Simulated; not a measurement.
Amorphous Al$_{28}$O$_{44}$Ti

A CHGNet melt-quench gave the starting glass, which DFT then relaxed. O atoms were pushed apart under 1.9 Å during the dynamics, to hinder bonds among them. The hot cell started wider than the set density and was brought back towards it in steps. It is the lowest in DFT energy of 2 quenches. It is a model cell: composition and starting density were chosen by hand, and all elements were melted together. No dispersion term was used.

Methods: PBE, scalar-relativistic without spin-orbit coupling; r2SCAN, scalar-relativistic without spin-orbit coupling; HSE06, scalar-relativistic without spin-orbit coupling. Geometry, pressure, stress and energy are those of the PBE run. Its sampling: a 2×2×2 Γ-centred mesh; Fermi-Dirac width 0.02 eV; no spin polarisation. Other functionals are single points at the zone centre (r2SCAN at 500 eV; exact exchange cut at the cell's faces), also without spin polarisation. At PBE the levels at the filled edge of the gap are localised (band-tail or defect states), and the nearest spread-out levels lie 4.1 eV apart at the zone centre.

| Quantity | Value |
|---|---|
| Number of atoms in the cell | 73 |
| Density (volume relaxed, without dispersion) | 3.10 g/cm³ |
| Volume per atom | 11.05 Å³ |
| Pressure on a 2×2×2 Γ-centred mesh | 0.05 GPa |
| Largest force and stress component on that mesh (the relaxation ran on the zone centre alone) | 0.04 eV/Å and 0.1 GPa |
| Energy relative to corundum + anatase TiO2 (lowest mix at this level among the phases computed, not always the ambient ones) | 0.139 eV/atom |
| Level gap on a 2×2×2 Γ-centred mesh (PBE) | 3.39 eV |
| Level gap at the zone centre (PBE) | 3.38 eV |
| Level gap at the zone centre (r2SCAN) | 3.92 eV |
| Level gap at the zone centre (HSE06) | 5.08 eV |

Cut-offs for bonds: Al-Al 2.66 Å, Al-O 2.32 Å, Al-Ti 2.89 Å, O-O 1.58 Å, O-Ti 2.49 Å, Ti-Ti 3.12 Å. Two cations that share two anions don't count as bonded, nor two that share one unless they lie closer than Al-Al 2.59 Å, Al-Ti 2.81 Å, Ti-Ti 3.04 Å.

The mean coordination of Al by anions comes out as 4.79 (7 with 4, 20 with 5, 1 with 6); 1 close contacts or bonds to cations besides and the mean coordination of O is 3.14 (3 with 2, 32 with 3, 9 with 4). The mean coordination of Ti by anions comes out as 4.00 (1 with 4); 1 close contacts or bonds to cations besides and the mean Al-O bond is 1.867 Å (spread 0.092 Å, 134 counted). The mean O-Ti bond comes out as 1.842 Å (spread 0.064 Å, 4 counted).

Its density started from a set value of 3.12 g/cm³. The quench (nominally 410 K/ps over its main leg) was far faster than any real one, so the model tends to hold more defects than a real film. One small periodic cell is one sample of the glass; other quenches scatter about these values. Volume and shape were free in the relaxation.
